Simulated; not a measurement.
LiBeSb (P6₃mc, No. 186, 6 atoms in the cell; start COD 7221255), treated with G0W0@PBEsol (plane waves, hard PAW, contour deformation, complete-basis limit).

Numerical settings: largest k mesh 6×6×2 (not extrapolated in the mesh).

Cell (measured lattice):

BeLiSb is taken in the hexagonal space group P6₃mc (No. 186), Pearson symbol hP6. Conventional cell: a = b = 4.154 Å, c = 6.739 Å, α = β = 90.00°, γ = 120.00°. Be on 2b is surrounded by 3 Sb at 2.508 Å and 1 Sb at 2.635 Å and 3 Li at 2.627 Å. Li on 2a is surrounded by 3 Be at 2.627 Å and 6 Sb at 2.863–3.002 Å. Sb on 2b is surrounded by 3 Be at 2.508 Å and 1 Be at 2.635 Å and 6 Li at 2.863–3.002 Å. (Neighbours: up to the widest gap in distance over summed covalent radii, below 1.35, at either atom; cation-cation and far metal-metal contacts left out.)

Problem. What does this level give for the band gap?

Solution. 
band gap: 1.15 eV

Note: the file's cell can be that of a phase stable at another temperature; cell and atoms aren't relaxed at this level; the gap holds a correction of +0.10 eV to the complete basis.

Spin–orbit coupling is not included; with these elements it can move the gap by several tenths of an eV or more.

The computed numbers hold no vibrational or temperature effects.

Cost on a shared machine: about 2.2 core-hours (a rough figure).

The program is a first-principles code.
